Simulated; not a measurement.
Cost and result by functional for the adsorption energy of F on the 1x1 (100) surface of rock-salt TiC (cut with top plane C + Ti), one in a 2x2 cell, started at the site 'bridge C-Ti (span 2.2 Å)', in the program (plane waves, PAW). Single points on the PBE structure, on one kind of machine; costs are rough ratios of the slab run's core time (references not counted) to the cheapest single point. r2SCAN's cost holds its higher cutoff (500 against 420 eV). Differences are taken against r2SCAN for comparison alone: no measured value is at hand, so the table doesn't rank accuracy.

Set-up: 33 atoms, 6.6 Å thick at the start under the adsorbate (thin: gaps and levels are the slab's own); mesh 5x5x1; 0.1 eV smearing; dipole correction on; 16 atoms held, the rest relaxed; symmetry of the start imposed; no spin, no spin-orbit, no U, no dispersion correction. At the end it is bonded to Ti. In PBE it is, or lies within 0.03 eV of, the lowest of the starts that converged. These notes are the PBE run's. Adsorption energies are against ½ F2(g). A negative adsorption energy means that the adsorbate is more stable on the surface than in its reference.

| functional | relative cost | adsorption energy (eV) | less r2SCAN (eV) |
|---|---|---|---|
| RPBE | 1 | -2.74 | 0.34 |
| r2SCAN | 2 | -3.08 | 0.00 |
| PBE (the relaxed run's value) | – | -2.83 | 0.25 |

The values span 0.34 eV, while the single points' costs differ by a factor of roughly 2. Differences are of unrounded values.

The program is a first-principles code.
